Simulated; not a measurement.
Here is the system:

```
GaSb
1.0
   -0.05254     3.05541     3.05541
    3.05541    -0.05254     3.05541
    3.05541     3.05541    -0.05254
Ga Sb
1 1
Direct
  0.99870   0.99870   0.99870
  0.25130   0.25130   0.25130
```

These are PBE with spin-orbit coupling, rigid bands (plane waves, PAW) values and carry that method's errors. Condition of this run: biaxial stress in (111) of -1.8 GPa (compression positive) (the target of the relaxation). Geometry: cell and atoms relaxed with PBEsol, then loaded as said.

Is this a good metal at this level?

No. No gap is resolved, and few carriers conduct, as in a semimetal or a zero-gap semiconductor. N(E_F) = 0.027 states/eV a cell at 300 K and the Drude plasma energy along the best axis is 0.43 eV, several times under that of a simple or noble metal.
